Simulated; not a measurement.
## Point-defect migration in bixbyite In2O3

Some mobile defects of bixbyite In2O3. Computed with PBE, PAW (plane waves to 420 eV).

Each figure is the lowest single hop between equivalent sites among the routes that converged and passed our checks, counted from the lowest site run. It need not be the barrier to long-range diffusion, and untried routes may lie lower. Climbing-image NEB, static nuclei, fixed cells, no finite-size correction; on the finer meshes named, energies are single points at the band's geometries. Saddle orders were checked for a part of the study's bands only and are not shown. Vacancies start on their lattice site; split forms were not set up. Charge states are imposed.

```json
[
 {"Defect": "O vacancy, charge +2", "Route": "a nearby O jumps into the vacancy", "Hop (Å)": "2.64", "Direction in the unit cell": "(0.17, 0.00, -0.19)", "Neighbours at the saddle": "In at 2.04, In at 2.36, In at 2.52 Å", "Cell": "80 sites, 2×2×2 shifted"},
 {"Defect": "O vacancy, charge 0", "Route": "a nearby O jumps into the vacancy", "Hop (Å)": "2.79", "Direction in the unit cell": "(0.18, 0.00, -0.21)", "Neighbours at the saddle": "In at 2.05, In at 2.36, In at 2.41; O at 2.65 Å", "Cell": "80 sites, 2×2×2 shifted"},
 {"Defect": "interstitial Cu, charge +1", "Route": "Cu moves farthest", "Hop (Å)": "1.89", "Direction in the unit cell": "(0.13, 0.00, 0.13)", "Neighbours at the saddle": "In at 2.46, In at 2.60, In at 2.62; O at 2.07, O at 2.09, 2 O at 2.34, O at 2.65, O at 2.69 Å", "Cell": "80 sites, 2×2×2 shifted"}
]
```

Task: Order these hops by barrier, lowest first, with values.

Result: interstitial Cu, charge +1: 0.26 eV; O vacancy, charge +2: 0.55 eV; O vacancy, charge 0: 0.63 eV. Gaps under about 0.1 eV are within the calculation's error.
